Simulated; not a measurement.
**Li2Se, response to strain**

The reference is Li2Se in the anti-fluorite structure (space group Fm-3m, No. 225; a = 5.945 Å). Axes: x, y, z lie along the cube axes.

Strains are applied to the cell and any free atomic positions relax.

Method: Kohn–Sham DFT with the PBEsol functional, run with PAW and 420 eV plane waves, without spin-orbit coupling.

Notes on the quantities. energy relative to the base: free energy F.

| change | electron mass | gap character | energy relative to the base | smallest direct gap |
|---|---|---|---|---|
| base | 0.61 mₑ along k, 0.31 mₑ across (at X) | – | 0 meV/atom | 3.36 eV |
| uniaxial strain ε_zz = −3.00 % | 0.57 mₑ along k, 0.31 mₑ across (at X) | indirect, Γ → M | +3.5 meV/atom | 3.43 eV |
| uniaxial strain ε_zz = −2.50 % | 0.58 mₑ along k, 0.31 mₑ across (at X) | indirect, Γ → M | +2.4 meV/atom | 3.41 eV |
| uniaxial strain ε_zz = −1.50 % | 0.59 mₑ along k, 0.31 mₑ across (at X) | indirect, Γ → M | +0.9 meV/atom | 3.39 eV |
| uniaxial strain ε_zz = −1.00 % | 0.60 mₑ along k, 0.31 mₑ across (at X) | indirect, Γ → M | +0.4 meV/atom | 3.38 eV |
| uniaxial strain ε_zz = −0.50 % | 0.61 mₑ along k, 0.31 mₑ across (at X) | indirect, Γ → M | +0.1 meV/atom | 3.37 eV |
| uniaxial strain ε_zz = +0.50 % | 0.61 mₑ along k, 0.31 mₑ across (at X) | indirect, Γ → X | +0.1 meV/atom | 3.33 eV |
| uniaxial strain ε_zz = +1.00 % | 0.61 mₑ along k, 0.31 mₑ across (at X) | indirect, Γ → X | +0.4 meV/atom | 3.31 eV |
| uniaxial strain ε_zz = +1.50 % | 0.61 mₑ along k, 0.31 mₑ across (at X) | indirect, Γ → X | +0.8 meV/atom | 3.28 eV |
| uniaxial strain ε_zz = +2.50 % | 0.61 mₑ along k, 0.31 mₑ across (at X) | indirect, Γ → X | +2.3 meV/atom | 3.23 eV |

Effective masses come from finite differences of ±0.01 Å⁻¹. Along k means along the line from Γ to the band edge. Whether these cells are dynamically stable was not tested. Labels are those of the standard path for the cell's own space group.
